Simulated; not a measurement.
zinc blende InAs, (001) cell, strained to InAs +3.0% (held in plane at the lattice of InAs strained by +3 %): strain +3.07 and +3.07 % in plane, -3.39 % along the normal after relaxing.

```
CELL_PARAMETERS angstrom
      4.50908     0.00000     0.00000
      0.00000     4.50908     0.00000
      0.00000     0.00000     5.97749
ATOMIC_POSITIONS crystal
  In 0.00000 0.00000 0.00000
  As 0.50000 0.00000 0.25000
  In 0.50000 0.50000 0.50000
  As 0.00000 0.50000 0.75000
```

Levels used, each named beside its values: PBE (plane waves to 420 eV, PAW); r2SCAN (plane waves to 500 eV, PAW); HSE06 (plane waves to 420 eV, PAW). Geometries and values that name no level are of the first. Scalar-relativistic, without spin–orbit coupling; PBE gaps are too small against experiment. Its k-point mesh 7×7×5, Fermi–Dirac width 0.01 eV. HSE06 ran on meshes of its own (5×5×3); its edges and gaps are taken over the mesh and over extra points off it, mostly where PBE has its edges.

All levels ran on one geometry.

| level | mesh | gap (eV) | valence edge over the mean potential (eV) | conduction edge (eV) |
|---|---|---|---|---|
| PBE | 7×7×5 | under 0.05 | – | – |
| r2SCAN | 7×7×5 | under 0.05 | – | – |
| HSE06 | 5×5×3 | ___ | – | – |

### Question
Complete the blanks.

### Answer

- HSE06, gap (eV): under 0.05
